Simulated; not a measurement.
Partial pair distribution functions of a relaxed model of amorphous In₂₄O₃₉Al₂, broadened by 0.06 Å; density 6.29 g/cm³. Level of theory: PBE, scalar-relativistic without spin-orbit coupling (plane waves to 420 eV, PAW).

A CHGNet melt-quench gave the starting glass, which DFT then relaxed. O atoms were pushed apart under 1.9 Å during the dynamics, to hinder bonds among them. The hot cell started wider than the set density and was brought back towards it in steps. It is the lowest in DFT energy of 2 quenches. It is a model cell: composition and starting density were chosen by hand, and all elements were melted together. No dispersion term was used. Its density started from a set value of 6.29 and ended at 6.29 g/cm³. Cooling (nominally 330 K/ps over its main leg) ran many orders faster than in experiment, which tends to leave more defects and strain. Values belong to this one cell and scatter from quench to quench. The volume was held where the preparation left it, at a PBE pressure of 0.8 GPa. Stress components on the final sampling reach 1.9 GPa.

```json
[
 {"r (Å)": "1.50", "g In-O": "0.00", "g O-Al": "0.00", "g In-In": "0.00", "g O-O": "0.00"},
 {"r (Å)": "1.60", "g In-O": "0.00", "g O-Al": "0.48", "g In-In": "0.00", "g O-O": "0.00"},
 {"r (Å)": "1.70", "g In-O": "0.00", "g O-Al": "5.75", "g In-In": "0.00", "g O-O": "0.00"},
 {"r (Å)": "1.80", "g In-O": "0.00", "g O-Al": "9.84", "g In-In": "0.00", "g O-O": "0.00"},
 {"r (Å)": "1.90", "g In-O": "0.10", "g O-Al": "5.71", "g In-In": "0.00", "g O-O": "0.00"},
 {"r (Å)": "2.00", "g In-O": "1.85", "g O-Al": "2.65", "g In-In": "0.00", "g O-O": "0.00"},
 {"r (Å)": "2.10", "g In-O": "6.60", "g O-Al": "0.51", "g In-In": "0.00", "g O-O": "0.00"},
 {"r (Å)": "2.20", "g In-O": "6.50", "g O-Al": "0.01", "g In-In": "0.00", "g O-O": "0.00"},
 {"r (Å)": "2.30", "g In-O": "3.49", "g O-Al": "0.00", "g In-In": "0.00", "g O-O": "0.00"},
 {"r (Å)": "2.40", "g In-O": "1.68", "g O-Al": "0.00", "g In-In": "0.00", "g O-O": "0.00"},
 {"r (Å)": "2.50", "g In-O": "0.52", "g O-Al": "0.00", "g In-In": "0.00", "g O-O": "0.18"},
 {"r (Å)": "2.60", "g In-O": "0.23", "g O-Al": "0.00", "g In-In": "0.00", "g O-O": "0.65"},
 {"r (Å)": "2.70", "g In-O": "0.14", "g O-Al": "0.00", "g In-In": "0.00", "g O-O": "0.91"},
 {"r (Å)": "2.80", "g In-O": "0.03", "g O-Al": "0.00", "g In-In": "0.00", "g O-O": "2.36"},
 {"r (Å)": "2.90", "g In-O": "0.05", "g O-Al": "0.00", "g In-In": "0.02", "g O-O": "3.12"},
 {"r (Å)": "3.00", "g In-O": "0.15", "g O-Al": "0.13", "g In-In": "0.18", "g O-O": "2.49"},
 {"r (Å)": "3.10", "g In-O": "0.30", "g O-Al": "0.63", "g In-In": "0.61", "g O-O": "2.19"},
 {"r (Å)": "3.20", "g In-O": "0.36", "g O-Al": "0.19", "g In-In": "1.99", "g O-O": "1.71"},
 {"r (Å)": "3.30", "g In-O": "0.19", "g O-Al": "0.10", "g In-In": "2.99", "g O-O": "1.61"},
 {"r (Å)": "3.40", "g In-O": "0.33", "g O-Al": "0.63", "g In-In": "3.09", "g O-O": "1.24"},
 {"r (Å)": "3.50", "g In-O": "0.58", "g O-Al": "0.96", "g In-In": "2.27", "g O-O": "1.31"},
 {"r (Å)": "3.60", "g In-O": "0.77", "g O-Al": "1.07", "g In-In": "2.14", "g O-O": "1.39"},
 {"r (Å)": "3.70", "g In-O": "0.86", "g O-Al": "0.74", "g In-In": "2.60", "g O-O": "0.71"},
 {"r (Å)": "3.80", "g In-O": "0.81", "g O-Al": "1.45", "g In-In": "2.16", "g O-O": "0.45"},
 {"r (Å)": "3.90", "g In-O": "1.00", "g O-Al": "1.33", "g In-In": "1.72", "g O-O": "0.56"},
 {"r (Å)": "4.00", "g In-O": "1.11", "g O-Al": "1.66", "g In-In": "1.33", "g O-O": "0.86"},
 {"r (Å)": "4.10", "g In-O": "1.16", "g O-Al": "2.45", "g In-In": "0.93", "g O-O": "0.85"},
 {"r (Å)": "4.20", "g In-O": "1.20", "g O-Al": "1.49", "g In-In": "1.03", "g O-O": "0.87"},
 {"r (Å)": "4.30", "g In-O": "1.27", "g O-Al": "1.46", "g In-In": "0.83", "g O-O": "0.76"},
 {"r (Å)": "4.40", "g In-O": "1.23", "g O-Al": "1.38", "g In-In": "0.67", "g O-O": "0.75"},
 {"r (Å)": "4.50", "g In-O": "0.95", "g O-Al": "0.95", "g In-In": "0.48", "g O-O": "0.72"},
 {"r (Å)": "4.60", "g In-O": "1.28", "g O-Al": "1.16", "g In-In": "0.41", "g O-O": "0.60"},
 {"r (Å)": "4.70", "g In-O": "1.38", "g O-Al": "1.19", "g In-In": "0.39", "g O-O": "0.48"},
 {"r (Å)": "4.80", "g In-O": "1.44", "g O-Al": "1.32", "g In-In": "0.42", "g O-O": "0.54"}
]
```

Within 2.78 Å each In has 5.54 O neighbours on average.
